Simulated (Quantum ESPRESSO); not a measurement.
# Quantum ESPRESSO run on a (100) slab of LaAs (cut from a parent of space group no. 225; 4 atoms in the cell): self-consistent single point

Method of the run: LDA (PZ), GBRV 1.5 ultrasoft (LDA) pseudopotentials (plane waves; Quantum ESPRESSO 7.5).

This input was run:

```fortran
&control
 calculation = 'scf'
 prefix = 'pwscf'
 outdir = './tmp'
 pseudo_dir = './'
 tprnfor = .true.
 tstress = .true.
/
&system
 ibrav = 6
 A = 4.4046810000
 C = 17.1146050000
 nat = 4
 ntyp = 2
 ecutwfc = 40
 ecutrho = 200
 occupations = 'smearing'
 smearing = 'gauss'
 degauss = 0.0073499
/
&electrons
 conv_thr = 1e-10
 mixing_beta = 0.4
/
ATOMIC_SPECIES
As    74.9216  as_lda_v1.uspp.F.UPF
La   138.9055  la_lda_v1.uspp.F.UPF
ATOMIC_POSITIONS crystal
As    0.0000000000    0.0000000000    0.4090070000
As   -0.5000000000    0.5000000000    0.5909930000
La    0.0000000000    0.0000000000    0.5909930000
La   -0.5000000000    0.5000000000    0.4090070000
K_POINTS automatic
5 5 1  0 0 0
```

Output (repeated stretches shortened):

```
     G-vector sticks info
     --------------------
     sticks:   dense  smooth     PW     G-vecs:    dense   smooth      PW
     Sum        1101     877    241               107045    76631   11557

     bravais-lattice index     =            6
     lattice parameter (alat)  =       8.3236  a.u.
     unit-cell volume          =    2240.7448 (a.u.)^3
     number of atoms/cell      =            4
     number of atomic types    =            2
     number of electrons       =        32.00
     number of Kohn-Sham states=           20
     kinetic-energy cutoff     =      40.0000  Ry
     charge density cutoff     =     200.0000  Ry
     scf convergence threshold =      1.0E-10
     mixing beta               =       0.4000
     number of iterations used =            8  plain     mixing
     Exchange-correlation= SLA  PZ   NOGX NOGC
                           (   1   1   0   0   0   0   0)

     crystal axes: (cart. coord. in units of alat)
               a(1) = (   1.000000   0.000000   0.000000 )
               a(2) = (   0.000000   1.000000   0.000000 )
               a(3) = (   0.000000   0.000000   3.885549 )

     reciprocal axes: (cart. coord. in units 2 pi/alat)
               b(1) = (  1.000000  0.000000  0.000000 )
               b(2) = (  0.000000  1.000000  0.000000 )
               b(3) = (  0.000000  0.000000  0.257364 )

     ./as_lda_v1.uspp.F.UPF
     Pseudo is Ultrasoft + core correction, Zval =  5.0
     Using radial grid of  875 points,  6 beta functions with:
     Q(r) pseudized with  8 coefficients,  rinner =    1.300   1.300   1.300
                                                       1.300   1.300

     ./la_lda_v1.uspp.F.UPF
     Pseudo is Ultrasoft + core correction, Zval = 11.0
     Using radial grid of  995 points,  8 beta functions with:
     Q(r) pseudized with  8 coefficients,  rinner =    1.700   1.700   1.700
                                                       1.700   1.700   1.700
                                                       1.700

     atomic species   valence    mass     pseudopotential
     As                5.00    74.92160     As( 1.00)
     La               11.00   138.90550     La( 1.00)

     16 Sym. Ops., with inversion, found ( 8 have fractional translation)

   Cartesian axes

     site n.     atom                  positions (alat units)
         1        As     tau(   1) = (   0.0000000   0.0000000   1.5892168  )
         2        As     tau(   2) = (  -0.5000000   0.5000000   2.2963324  )
         3        La     tau(   3) = (   0.0000000   0.0000000   2.2963324  )
         4        La     tau(   4) = (  -0.5000000   0.5000000   1.5892168  )

     number of k points=     6  Gaussian smearing, width (Ry)=  0.0073
                       cart. coord. in units 2pi/alat
        k(    1) = (   0.0000000   0.0000000   0.0000000), wk =   0.0800000
        k(    2) = (   0.0000000   0.2000000   0.0000000), wk =   0.3200000
        k(    3) = (   0.0000000   0.4000000   0.0000000), wk =   0.3200000
        k(    4) = (   0.2000000   0.2000000   0.0000000), wk =   0.3200000
        k(    5) = (   0.2000000   0.4000000   0.0000000), wk =   0.6400000
        k(    6) = (   0.4000000   0.4000000   0.0000000), wk =   0.3200000

     Dense  grid:   107045 G-vectors     FFT dimensions: (  40,  40, 150)

     Smooth grid:    76631 G-vectors     FFT dimensions: (  36,  36, 135)

     Initial potential from superposition of free atoms

     starting charge      31.9423, renormalised to      32.0000

     negative rho (up, down):  1.686E-01 0.000E+00

     Self-consistent Calculation

     iteration #  1     ecut=    40.00 Ry     beta= 0.40
     Davidson diagonalization with overlap
     ethr =  1.00E-02,  avg # of iterations =  2.0

     negative rho (up, down):  1.565E-01 0.000E+00

     total energy              =    -284.24683978 Ry
     estimated scf accuracy    <       0.45388970 Ry

     iteration #  2     ecut=    40.00 Ry     beta= 0.40
     Davidson diagonalization with overlap
     ethr =  1.42E-03,  avg # of iterations =  4.0

     negative rho (up, down):  1.448E-01 0.000E+00

     total energy              =    -284.33451088 Ry
     estimated scf accuracy    <       0.03522664 Ry

     iteration #  3     ecut=    40.00 Ry     beta= 0.40
     Davidson diagonalization with overlap
     ethr =  1.10E-04,  avg # of iterations =  4.3

     negative rho (up, down):  1.327E-01 0.000E+00

     total energy              =    -284.33772739 Ry
     estimated scf accuracy    <       0.01709939 Ry

   [... 11 blocks of this kind left out ...]

     iteration # 15     ecut=    40.00 Ry     beta= 0.40
     Davidson diagonalization with overlap
     ethr =  1.58E-11,  avg # of iterations =  2.2

     negative rho (up, down):  1.246E-01 0.000E+00

     total energy              =    -284.34117962 Ry
     estimated scf accuracy    <          2.3E-09 Ry

     iteration # 16     ecut=    40.00 Ry     beta= 0.40
     Davidson diagonalization with overlap
     ethr =  7.17E-12,  avg # of iterations =  4.0

     negative rho (up, down):  1.246E-01 0.000E+00

     End of self-consistent calculation

          k = 0.0000 0.0000 0.0000 (  9597 PWs)   bands (ev):

   -31.9731 -31.9541 -15.7460 -15.5748 -15.4736 -15.4736 -15.4066 -15.4066
    -8.7709  -8.5810  -0.5617  -0.3283   0.5621   0.5621   0.7653   0.7653
     0.8322   1.5965   2.1058   2.8412

          k = 0.0000 0.2000 0.0000 (  9595 PWs)   bands (ev):

   -31.9679 -31.9525 -15.7408 -15.6373 -15.5092 -15.4925 -15.4547 -15.4003
    -8.5227  -8.3666  -0.8366  -0.7457  -0.2862  -0.1422  -0.0128   0.0646
     1.7339   2.1856   2.3165   2.5598

   [... 4 blocks of this kind left out ...]

     the Fermi energy is     0.8206 ev

!    total energy              =    -284.34117962 Ry
     estimated scf accuracy    <          4.6E-11 Ry
     smearing contrib. (-TS)   =      -0.00040852 Ry
     internal energy E=F+TS    =    -284.34077110 Ry

     The total energy is F=E-TS. E is the sum of the following terms:
     one-electron contribution =    -453.22802149 Ry
     hartree contribution      =     231.23044218 Ry
     xc contribution           =    -159.76924118 Ry
     ewald contribution        =      97.42604939 Ry

     convergence has been achieved in  16 iterations

     negative rho (up, down):  1.246E-01 0.000E+00

     Forces acting on atoms (cartesian axes, Ry/au):

     atom    1 type  1   force =     0.00000000    0.00000000    0.01559977
     atom    2 type  1   force =     0.00000000    0.00000000   -0.01559977
     atom    3 type  2   force =     0.00000000    0.00000000   -0.03280803
     atom    4 type  2   force =     0.00000000    0.00000000    0.03280803

     Total force =     0.051375     Total SCF correction =     0.000021

     negative rho (up, down):  1.246E-01 0.000E+00
          total   stress  (Ry/bohr**3)                   (kbar)     P=      -27.49
  -0.00021643   0.00000000   0.00000000          -31.84        0.00        0.00
   0.00000000  -0.00021643   0.00000000            0.00      -31.84        0.00
   0.00000000   0.00000000  -0.00012771            0.00        0.00      -18.79

   JOB DONE.
```

The run converged in 16 iterations.

The starting cell comes from a database of computed structures (which also holds hypothetical and non-ambient phases and stackings), without a prior relaxation at this level. The slab is cut from that crystal, and its faces are unrelaxed. Its lattice was rescaled by up to half a per cent. Spin polarisation is off, though cut faces can carry moments. At Γ the 16th and 17th levels (0.7653 and 0.8322 eV) are separate but lie closer than the smearing width, so both are partly filled; this coarse mesh doesn't settle whether the slab has a gap.

Cost on one core of a shared machine: roughly 2 min.
